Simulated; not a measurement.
Surface energy of the (110) surface of bcc V in its 1x1 cell, outermost plane spacing 2.12 Å in the ideal cut, worked from total energies, which count from the potentials' own zero.

Calculation: PBE (plane waves to 420 eV, PAW).

Model: 6-atom slab, 10.6 Å thick at the start, 15x15x1 mesh, Fermi-Dirac 0.1 eV, dipole correction, all atoms relaxed; held to the start's symmetry, so lower structures may exist; no spin, no spin-orbit, no U.

| quantity | value |
|---|---|
| slab, V6 | -17472.5401 eV |
| bulk cell, V, on the slab's in-plane mesh | -2912.4123 eV |
| area of one face | 6.352 Å² |

Question: What surface energy follows, as the mean over the slab's two faces?

Answer: the slab holds N = 6 bulk cells, so E(slab) − N·E(bulk) = 1.934 eV. Divided by 2A = 12.70 Å² this is 152.2 meV/Å², and with 1 eV/Å² = 16.02 J/m², γ = 2.44 J/m².
